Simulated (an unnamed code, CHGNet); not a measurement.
## Equilibrium lattice constant a of antifluorite Rb2S at several levels of theory

No measured value is used here.

| level (code) | value (Å) |
|---|---|
| CHGNet 0.3.0 | 7.818 |
| LDA (unnamed code) | 7.523 |
| PBE (unnamed code) | 7.833 |
| PBE-D4 (unnamed code) | 7.767 |
| HSE06 (unnamed code) | (withheld) |

Problem. Complete the blanks.

Solution. 
- HSE06 (unnamed code), value (Å): 7.782

Cutoffs and k meshes differ between the levels. The unnamed code's density-functional and Hartree–Fock values are scalar-relativistic unless marked +SOC, with PAW data made under PBE.

Machine-learned potentials (CHGNet 0.3.0) are trained on DFT data: a solid inside that data is no test of them.
